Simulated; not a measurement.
# Worked sum: formation energy of YHO (P-43m) from the elements

Consider the formation energy of YHO (P-43m) from the elements. Reaction: Y (hcp) + 1/2 H2 (gas) + 1/2 O2 (gas) → YHO (P-43m). A negative value means that the right-hand side lies lower. The value is per atom of the solid.

YHO (P-43m), 12 atoms in the cell; this is a structure built by hand that this text hasn't matched to a measured one. Conventional cell: a = 5.391 Å, b = 5.391 Å, c = 5.391 Å, α = 90.00°, β = 90.00°, γ = 90.00°.

Setting: static, neutral cells (PAW) whose structures rest at the PBE level. The program runs with its default PAW set. Other levels take these structures. The lattices are those relaxed with PBE, so at other levels the solids can be strained. A dispersion term (D3(BJ), or D4 for r2SCAN) was computed beside these levels and is taken off wherever the name lacks it.

Total energies of the cells in eV, at zero smearing width. They compare only within one column; the weights balance every element.

```tsv
cell	atoms	weight	r2SCAN
YHO (P-43m)	12	+1	-17796.18138
Y (hcp)	2	−2	-7719.41305
H2 (gas)	2	−2	-31.88989
O2 (gas)	2	−2	-1131.96020
```

r2SCAN: (-17796.18138) − 2 × (-7719.41305) − 2 × (-31.88989) − 2 × (-1131.96020) = -29.655 eV; dividing by 12 atoms gives -2.47 eV/atom.

What follows from the r2SCAN value: A formula unit of YHO has 3 atoms, so it forms with -2.4713 × 3 = -7.414 eV, or -715.3 kJ/mol at 96.485 kJ/mol per eV.
